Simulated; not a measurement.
The parent structure is AgBr in the rock salt structure (space group Fm-3m, No. 225).

Space group Fm-3m (No. 225); a = b = c = 5.7848 Å, α = β = γ = 90.00°

```tsv
atom	site	symmetry	x	y	z
Br	4a	m-3m	0.0000	0.0000	0.0000
Ag	4b	m-3m	0.5000	0.5000	0.5000
```
(The calculation used a cell of 2 atoms; values per cell refer to that cell.)

All numbers come from r2SCAN, no spin-orbit coupling.

For the base:

- Band gap = 1.29 eV
- Smallest direct gap = 3.20 eV

The change: the cell is scaled by 1.0289 in all directions, atoms relaxed at fixed cell.

Problem. What does the calculation give for the band gap, smallest direct gap and energy relative to the base after the change?

Solution. The band gap goes up by 0.02 eV, from 1.29 eV to 1.31 eV; the smallest direct gap drops by 0.29 eV, from 3.20 eV to 2.91 eV; the energy goes up by 23 meV/atom.

The cells carry an imposed strain or load. Stability against distortions was not tested.
